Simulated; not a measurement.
Starting geometry of a relaxation of a model of amorphous Ga12N12Te36, as a machine-learned potential (CHGNet) left it. It is a model cell: composition and starting density were chosen by hand, and all elements were melted together.

```
GaNTe3
1.0
   11.94172     0.00000     0.00000
    0.00000    11.94172     0.00000
    0.00000     0.00000    11.94172
Ga N Te
12 12 36
Direct
  0.91156   0.16616   0.29744
  0.31681   0.43984   0.35639
  0.58371   0.63067   0.37411
  0.11345   0.24606   0.12941
  0.33929   0.70677   0.10526
  0.30804   0.94839   0.60258
  0.04568   0.66629   0.71602
  0.63274   0.27535   0.40059
  0.49865   0.83538   0.53392
  0.55113   0.10570   0.57631
  0.25324   0.67603   0.50970
  0.46242   0.86518   0.27625
  0.19689   0.62233   0.66185
  0.91087   0.23103   0.44521
  0.28504   0.51994   0.48832
  0.68306   0.16459   0.50871
  0.51665   0.77373   0.38885
  0.86449   0.07580   0.82312
  0.45689   0.98707   0.55576
  0.82619   0.10272   0.90394
  0.84911   0.03824   0.37729
  0.35047   0.78067   0.59283
  0.00468   0.13891   0.17595
  0.33815   0.84159   0.18599
  0.40751   0.23612   0.38538
  0.70660   0.82353   0.62343
  0.92533   0.47354   0.67854
  0.11883   0.44086   0.24553
  0.24527   0.97590   0.13131
  0.73674   0.67143   0.19789
  0.26802   0.45243   0.90504
  0.99751   0.97531   0.11498
  0.10538   0.82889   0.86638
  0.72133   0.47380   0.46703
  0.45632   0.53104   0.20849
  0.53149   0.15049   0.88219
  0.61048   0.36405   0.94567
  0.84071   0.80759   0.01512
  0.04169   0.32989   0.51177
  0.83821   0.10384   0.53062
  0.46737   0.27412   0.69451
  0.70787   0.22307   0.19808
  0.84376   0.38675   0.97423
  0.33232   0.20824   0.14563
  0.49611   0.70473   0.94782
  0.35418   0.68094   0.73870
  0.96023   0.79241   0.54534
  0.14878   0.63414   0.01755
  0.59310   0.89017   0.81728
  0.10780   0.75540   0.36726
  0.26640   0.00589   0.81351
  0.87605   0.47564   0.20175
  0.55467   0.56038   0.60945
  0.84886   0.63591   0.83618
  0.08948   0.30266   0.91531
  0.60106   0.99806   0.17339
  0.17928   0.00468   0.42833
  0.14702   0.12537   0.63271
  0.78028   0.89469   0.31181
  0.24058   0.44910   0.63822
```

Method: PBE-D3(BJ), scalar-relativistic without spin-orbit coupling, PAW (unnamed code default set, large-core Te) (plane waves to 420 eV). Sampling: one k-point at (1/4, 1/4, 1/4); Fermi-Dirac width 0.05 eV; no spin polarisation. The cell may change its volume and shape.

Cut-offs for bonds: Ga-Ga 2.68 Å, Ga-N 2.36 Å, Ga-Te 2.86 Å, N-N 1.70 Å, N-Te 2.36 Å, Te-Te 3.23 Å. Two atoms of Ga or Te that share two N neighbours don't count as bonded, nor two that share one unless they lie closer than Ga-Ga 2.61 Å, Ga-Te 2.78 Å, Te-Te 2.95 Å.

What does the relaxation do?

The energy falls by 145 meV/atom in 48 steps, and the largest force component goes from 1.27 to 0.024 eV/Å. Self-consistency was reached. The volume changes by -5.8 %, to 1604.9 Å³ (the energy change holds a step of up to some meV/atom where a fresh plane-wave basis is taken at the new cell). Stress components of up to 0.0 GPa stay. Mean coordination at one set of cut-offs (for Ga, N neighbours alone are counted, not Te): Ga 1.75 to 2.00, N 2.83 to 3.08, Te 2.97 to 2.75. A later run seeded with moments lost them.

How do the atoms move (Å, apart from the cell's own change and a common shift)?


```
atom     dx     dy     dz
----  -----  -----  -----
Te37  -1.18   1.10  -0.44
Te36   1.41   0.37  -0.56
Te47  -0.20  -1.03  -0.87
N18    1.05  -0.70  -0.41
Te30  -0.75   0.20  -1.04
N20    1.03  -0.62  -0.43
Te53   0.05  -0.53   0.99
Te45  -0.28   1.02   0.37
Te44  -0.35   0.27  -0.99
Te52  -1.03  -0.21   0.20
N15    0.92   0.09  -0.50
Te41  -0.47  -0.78   0.49
Ga3   -0.70  -0.63   0.27
Ga12  -0.09   0.06   0.96
Te60   0.59  -0.13  -0.75
Te55  -0.91   0.24   0.06
Te57  -0.46  -0.17   0.77
Ga7    0.28  -0.19  -0.83
N24   -0.19  -0.16   0.85
Te50   0.74   0.33  -0.24
Te49   0.44   0.69   0.10
Ga11   0.78   0.11  -0.18
Te58   0.02   0.73   0.35
N17   -0.31  -0.51   0.53
Te32   0.64   0.36   0.22
Te29   0.59   0.42   0.23
Te43  -0.54   0.51  -0.10
Ga9    0.47  -0.31   0.46
Te33   0.23  -0.42  -0.47
Te54  -0.65   0.00  -0.09
N13    0.41  -0.21  -0.46
Te26   0.61   0.11   0.21
N19    0.05  -0.42  -0.48
N22    0.37  -0.06   0.52
Te28  -0.33   0.40   0.09
Ga2   -0.08  -0.02  -0.52
Ga4   -0.32   0.40  -0.04
Te56  -0.15  -0.23   0.43
Ga10  -0.40  -0.11  -0.28
Te48  -0.15  -0.07   0.45
N23    0.15   0.28   0.34
Ga5    0.07   0.06   0.42
Te51   0.36   0.23  -0.01
Te25  -0.40   0.01   0.16
N14   -0.32   0.24   0.02
Te38   0.25  -0.27   0.14
Te35   0.11  -0.16  -0.34
N16   -0.35  -0.02  -0.05
Te46  -0.16  -0.11   0.28
Te42  -0.33  -0.04  -0.01
Ga8   -0.33   0.02   0.03
Te40  -0.22   0.23   0.02
Ga6    0.15  -0.23   0.09
Ga1   -0.26  -0.01   0.03
Te59   0.13  -0.11   0.16
Te39   0.04   0.05  -0.22
N21    0.14  -0.06   0.11
Te31  -0.17   0.01   0.04
Te34  -0.11  -0.03  -0.11
Te27   0.12   0.01   0.04
```
